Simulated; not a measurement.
Consider Cu3Au in the Cu3Au type structure (space group Pm-3m, No. 221; a = 3.735 Å; relaxed with 0.1 eV smearing). Axes: x, y, z lie along the cube axes.

The values are results of r2SCAN/PAW, no spin-orbit coupling, not measurements.

Strains are applied to the cell and any free atomic positions relax; under biaxial strain the out-of-plane vector relaxes too.

One change was made to it. Results:

The energy goes up by 10 meV/atom; the shortest interatomic distance is still 2.641 Å; the pressure (mean of the normal stresses, compression positive) goes from zero to -5.2 GPa.

### Question
Which of these changes matches the shifts?
(A) biaxial strain −0.22 %, plane normal [001], relaxed out of plane
(B) uniaxial strain ε_yy = +3.63 %
(C) uniaxial strain ε_zz = +0.97 %
(D) uniaxial strain ε_xx = −1.26 %

### Answer
B, uniaxial strain ε_yy = +3.63 %. For comparison, the energy relative to the base in the other runs: biaxial strain −0.22 %, plane normal [001], relaxed out of plane gives +0.1 meV/atom; uniaxial strain ε_xx = −1.26 % gives +1.3 meV/atom; uniaxial strain ε_zz = +0.97 % gives +0.8 meV/atom.

Whether these cells are dynamically stable was not tested. The final runs are not spin-polarised.
